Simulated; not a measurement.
Start from PtSe$_{2}$ in the CdI2 type structure (space group P-3m1, No. 164; a = 3.739 Å, c = 4.635 Å; layered; relaxed with 0.1 eV smearing). Axes: x lies along a and z along c of the hexagonal cell.

Method: PBEsol-D3(BJ), no spin-orbit coupling. This level binds the layers too strongly: its c is much shorter than the real crystal's, so the response to strain along z is that of an over-compressed layer gap.

The change: uniaxial strain ε_zz = −2.50 %, all other strain components held at zero, atoms relaxed at fixed cell.

Problem. What does the calculation give for the stress after the change?

Solution. The stress (xx, yy, zz, yz, xz, xy; compression positive) comes out as (1.7, 1.7, 2.6, 0.0, 0.0, 0.0) GPa.

Problem. Predict the new energy relative to the base.

Solution. The energy goes up by 3.7 meV/atom.

No phonon test of stability was made. All final runs are without spin polarisation.
